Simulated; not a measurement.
Start of a relaxation of (GaN)6/(InN)6 wurtzite (0001) superlattice on InN -1.0%:

```
CELL_PARAMETERS angstrom
      3.54496     0.00000     0.00000
     -1.77248     3.07003     0.00000
      0.00000     0.00000    32.08924
ATOMIC_POSITIONS crystal
  Ga 0.33333 0.66667 0.00000
  N  0.33333 0.66667 0.05705
  Ga 0.66667 0.33333 0.07586
  N  0.66667 0.33333 0.13290
  Ga 0.33333 0.66667 0.15172
  N  0.33333 0.66667 0.20876
  Ga 0.66667 0.33333 0.22758
  N  0.66667 0.33333 0.28462
  Ga 0.33333 0.66667 0.30344
  N  0.33333 0.66667 0.36048
  Ga 0.66667 0.33333 0.37929
  N  0.66667 0.33333 0.43634
  In 0.33333 0.66667 0.45886
  N  0.33333 0.66667 0.52715
  In 0.66667 0.33333 0.54967
  N  0.66667 0.33333 0.61796
  In 0.33333 0.66667 0.64048
  N  0.33333 0.66667 0.70876
  In 0.66667 0.33333 0.73128
  N  0.66667 0.33333 0.79957
  In 0.33333 0.66667 0.82209
  N  0.33333 0.66667 0.89038
  In 0.66667 0.33333 0.91290
  N  0.66667 0.33333 0.98119
```

Method: PBE (plane waves to 420 eV, PAW). Spin–orbit coupling is left out. Its k-point mesh 12×12×1, Fermi–Dirac width 0.01 eV.

Held fixed: cell quantities a, b, angles; free forces relaxed under 0.02 eV/Å.

**Question.** What does it relax into, and how much energy is released?

**Answer.** The energy falls by 0.775 eV, and the end has space group P3m1, which the start had and the run cannot lower.

```
CELL_PARAMETERS angstrom
      3.54496     0.00000     0.00000
     -1.77248     3.07003     0.00000
      0.00000     0.00000    32.51635
ATOMIC_POSITIONS crystal
  Ga 0.33333 0.66667 0.99518
  N  0.33333 0.66667 0.05571
  Ga 0.66667 0.33333 0.07207
  N  0.66667 0.33333 0.13270
  Ga 0.33333 0.66667 0.14916
  N  0.33333 0.66667 0.20978
  Ga 0.66667 0.33333 0.22623
  N  0.66667 0.33333 0.28687
  Ga 0.33333 0.66667 0.30331
  N  0.33333 0.66667 0.36393
  Ga 0.66667 0.33333 0.38035
  N  0.66667 0.33333 0.44062
  In 0.33333 0.66667 0.46235
  N  0.33333 0.66667 0.52976
  In 0.66667 0.33333 0.55203
  N  0.66667 0.33333 0.61939
  In 0.33333 0.66667 0.64166
  N  0.33333 0.66667 0.70900
  In 0.66667 0.33333 0.73129
  N  0.66667 0.33333 0.79862
  In 0.33333 0.66667 0.82090
  N  0.33333 0.66667 0.88824
  In 0.66667 0.33333 0.91059
  N  0.66667 0.33333 0.97857
```
